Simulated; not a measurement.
**Sn, response to strain**

The parent structure is Sn in the diamond structure (space group Fd-3m, No. 227).

```
Sn
1.0
    0.00000     3.28324     3.28324
    3.28324     0.00000     3.28324
    3.28324     3.28324     0.00000
Sn
2
Direct
  0.00000   0.00000   0.00000
  0.25000   0.25000   0.25000
```

Cartesian axes are those of the cell as printed.

Strains are applied to the cell and any free atomic positions relax; under biaxial strain the out-of-plane vector relaxes too.

Calculations: plane-wave PAW DFT at the r2SCAN level (unnamed code 500 eV), no spin-orbit coupling.

Candidates:
(a) biaxial strain +0.83 %, plane normal [111], relaxed out of plane
(b) biaxial strain +2.08 %, plane normal [111], relaxed out of plane
(c) biaxial strain +0.42 %, plane normal [111], relaxed out of plane
(d) biaxial strain +1.25 %, plane normal [111], relaxed out of plane

Notes on the quantities. energy relative to the base: free energy F.

Task: Order them by energy relative to the base, highest first.

Result: (b) biaxial strain +2.08 %, plane normal [111], relaxed out of plane (+8.4 meV/atom), (d) biaxial strain +1.25 %, plane normal [111], relaxed out of plane (+3.1 meV/atom), (a) biaxial strain +0.83 %, plane normal [111], relaxed out of plane (+1.4 meV/atom), (c) biaxial strain +0.42 %, plane normal [111], relaxed out of plane (+0.4 meV/atom)

No phonon test of stability was made.
